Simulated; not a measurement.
# Effect of S → Ir on NiS2

The parent structure is NiS₂ (space group Pnnm, No. 58; a = 4.523 Å, b = 5.488 Å, c = 3.481 Å; non-magnetic; a cell from a computed database, its experimental status unchecked).

Modification: full substitution S → Ir; the structure is relaxed again.

All numbers come from plane-wave PAW DFT at the PBEsol level (unnamed code 420 eV), spin-orbit coupling left out. Γ-centred 16×16×16 mesh, Fermi–Dirac width 0.05 eV, for the changed cell.

| quantity | base | changed | shift |
|---|---|---|---|
| volume per atom | 14.40 Å³ | 12.90 Å³ | -1.50 Å³ |
| density | 4.72 g/cm³ | 19.01 g/cm³ | +14.29 g/cm³ |
| space group | Pnnm (No. 58) | Immm (No. 71) | – |
| shortest interatomic distance | 2.099 Å | 2.587 Å | +0.488 Å |
| band gap | zero | zero | – |

Final structure:

```
NiIr2
1.0
   -1.34482     1.83952     3.91072
    1.34482    -1.83952     3.91072
    1.34482     1.83952    -3.91072
Ni Ir
1 2
Direct
  0.50000   0.00000   0.50000
  0.83462   0.33462   0.50000
  0.16538   0.66538   0.50000
```

No phonon test of stability was made. As relaxed here, NiIr2 is a hypothetical phase, not in the database extracts checked. Seeded moments were not kept for S → Ir and the base. The base started in P2_1 and relaxed to Pnnm at this level. The final runs are not spin-polarised.
